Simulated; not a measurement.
A stack in vacuum: Pb-slab (2×2) on SnSe2 (√3×√3), lattices turned by 30° to each other, started with no shift (SnSe2 octahedral (1T); with Se of the lower layer towards Pb of the upper; layers strained to one cell); the local minimum reached from a spacing of 2.9 Å, and another start can end elsewhere. The facing Pb layer is buckled, with one atom in four closer to the sheet than the other three; the gap is counted from that nearest atom.

The numbers are results of PBE+D3(BJ) (plane waves to 420 eV, PAW), not measurements. No spin–orbit coupling; with elements this heavy it can move edges by tenths of an eV. Its k-point mesh 6×6×1, Fermi–Dirac width 0.05 eV. A dipole correction is on.

### Question
Predict its spacing, binding and band alignment.

### Answer
```
Property                                                                                                                                                                   Value
----------------------------------------------------------------------------------  --------------------------------------------------------------------------------------------
gap between facing atomic planes                                                                                                                                          2.17 Å
step of the vacuum level across the stack (top less bottom)                                                                                                             -1.23 eV
in-plane strain of Pb-slab against the same thin slab relaxed alone                                                                                                       -4.6 %
interaction energy of the frozen layers                                                                                                                             -62.8 meV/Å²
interaction energy without the D3 term at this geometry                                                                                                             -28.6 meV/Å²
work functions of the lower and upper faces                                                                                                                     4.96 and 3.73 eV
estimate of the barrier from a rigid shift of the sheet's edges                     withheld, since binding this strong or this close can mix the sheet's bands with the metal's
work function of Pb-slab's facing side, alone but strained and frozen as in the stack                                                                                                                                   3.51 eV
electron barrier by the Schottky–Mott rule, from the layers frozen as in the stack                                                                                      -1.90 eV
```
